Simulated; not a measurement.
## CrN, response to strain

Start from CrN (space group Pmmn, No. 59; antiferromagnetic (moments cancel)).

```yaml
crystal:
  lattice:
    - [2.96529, 0.00000, 0.00000]
    - [0.00000, 4.01350, 0.00000]
    - [0.00000, 0.00000, 5.62258]
  atoms:
    - { symbol: Cr, position: [0.50000, 0.50000, 0.84930] }
    - { symbol: Cr, position: [0.00000, 0.00000, 0.15070] }
    - { symbol: Cr, position: [0.50000, 0.50000, 0.34930] }
    - { symbol: Cr, position: [0.00000, 0.00000, 0.65070] }
    - { symbol: N, position: [0.00000, 0.50000, 0.10543] }
    - { symbol: N, position: [0.50000, 0.00000, 0.89457] }
    - { symbol: N, position: [0.50000, 0.00000, 0.39457] }
    - { symbol: N, position: [0.00000, 0.50000, 0.60543] }
```

Cartesian axes are those of the cell as printed.

Strains are applied to the cell and any free atomic positions relax; under biaxial strain the out-of-plane vector relaxes too.

All numbers come from PBEsol, PAW, 420 eV (scalar-relativistic without spin-orbit coupling).

Notes on the quantities. pressure: mean of the normal stresses, compression positive.

```csv
case,largest site moment,volume per atom,pressure
base,1.9 μB,8.36 Å³,0.0 GPa
"biaxial strain +2.58 %, plane normal [001]",2.0 μB,8.65 Å³,-9.0 GPa
"biaxial strain +3.70 %, plane normal [001]",2.0 μB,8.78 Å³,-12.6 GPa
isotropic strain −4.87 %,1.4 μB,7.20 Å³,57.2 GPa
```

Other magnetic orders, which the real material may have, were not ruled out. The k-mesh was thinned below the usual density for a cell of low symmetry. Without a gap, meshes like the base's 15×11×8 leave anisotropic stresses uncertain by several tenths of a GPa, and small strain energies with them. Stability against distortions was not tested. Seeded moments were not kept for the base.
